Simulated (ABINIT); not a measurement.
Worked example: self-consistent single point of CsI (P1, 2 atoms in the cell) in ABINIT.

Method: PBE, norm-conserving pseudopotentials (PseudoDojo nc-sr-05 PBE standard) (plane waves; ABINIT).

```
CsI
1.0
    4.66521     0.00000     0.00000
    0.00000     4.66521     0.00000
    0.00000     0.00000     4.66521
Cs I
1 1
Direct
  0.99723   0.00291   0.00239
  0.50277   0.49710   0.49761
```

Reference input (self-consistent single point, DFT, PBE, plane waves, norm-conserving pseudopotentials (PseudoDojo nc-sr-05 PBE standard)): pseudos = [Cs.upf, I.upf]; ecut = 35 Ha; occopt = 1; ngkpt = 5 5 5; nshiftk = 1; shiftk = 0 0 0; potentials = PseudoDojo nc-sr-05 PBE standard; nband = 10; kptopt = 1; nstep = 60; tolvrs = 1e-11; diemac = 4. This run's input differs from it in these lines:

```diff
@@ -19,3 +19,3 @@
 kptopt 1
-ngkpt 5 5 5
+ngkpt 7 7 7
 nshiftk 1
```

Log, with long lists cut:

```
--- !BeginCycle
solver: {iscf: 7, nstep: 60, nline: 4, wfoptalg: 0, }
tolerances: {tolvrs: 1.00E-11, }
...

     iter   Etot(hartree)      deltaE(h)  residm     vres2
 ETOT  1  -36.414620057932    -3.641E+01 4.117E-02 9.786E+01
 ETOT  2  -36.427551927372    -1.293E-02 5.663E-03 3.395E+00
 ETOT  3  -36.427895501587    -3.436E-04 1.885E-03 2.401E-01
 ETOT  4  -36.427907486870    -1.199E-05 6.625E-04 2.671E-03
 ETOT  5  -36.427908052559    -5.657E-07 4.480E-04 3.978E-04
   [... 5 lines left out ...]
 ETOT 11  -36.427908182842    -4.910E-12 3.292E-05 3.187E-09
 ETOT 12  -36.427908182843    -1.357E-12 3.466E-05 1.726E-10
 ETOT 13  -36.427908182843     3.340E-13 9.651E-06 1.035E-10
 ETOT 14  -36.427908182844    -4.974E-13 1.082E-05 8.266E-12
 At SCF step   14       vres2   =  8.27E-12 < tolvrs=  1.00E-11 =>converged.

 Cartesian components of stress tensor (hartree/bohr^3)
  sigma(1 1)=  2.16198503E-07  sigma(3 2)= -1.06286636E-07
  sigma(2 2)=  2.18069279E-07  sigma(3 1)=  1.01364513E-07
  sigma(3 3)=  2.11367112E-07  sigma(2 1)=  1.23241551E-07

 ----iterations are completed or convergence reached----

 reduced coordinates (array xred) for    2 atoms
       0.997230000000      0.002905000000      0.002388000000
       0.502770000000      0.497095000000      0.497612000000
 cartesian forces (eV/Angstrom) at end:
    1      0.01337851466629    -0.01402780798353    -0.01153882396649
    2     -0.01337851466629     0.01402780798353     0.01153882396649
 frms,max,avg= 1.3024445E-02 1.4027808E-02  -5.735E-06  5.931E-06  5.077E-06 e/A
   [... lines left out ...]
 Fermi (or HOMO) energy (eV) =   0.96545   Average Vxc (eV)=  -7.54079
   [... lines left out ...]
total_energy        : -3.64279081828437E+01
total_energy_eV     : -9.91253792780194E+02
band_energy         : -3.43090404742488E+00
...

-Cartesian components of stress tensor (GPa)         [Pressure= -6.3317E-03 GPa]
- sigma(1 1)=  6.36077848E-03  sigma(3 2)= -3.12706027E-03
- sigma(2 2)=  6.41581861E-03  sigma(3 1)=  2.98224644E-03
- sigma(3 3)=  6.21863407E-03  sigma(2 1)=  3.62589101E-03

 Calculation completed.
```

The run converged in 14 iterations. Against the reference run the free energy stays essentially unchanged (within 1 meV/atom), the pressure hardly changes (0.00 to -0.01 GPa), the largest force stays at 0.023 eV/Å and the gap on the mesh goes from 3.721 to 3.704 eV.

The starting cell comes from a database of computed structures (which also holds hypothetical and non-ambient phases and stackings), without a prior relaxation at this level. Its atoms were displaced at random from the sites of space group no. 221. Spin-orbit coupling is off.

Cost on one core of a shared machine: roughly 5 min.
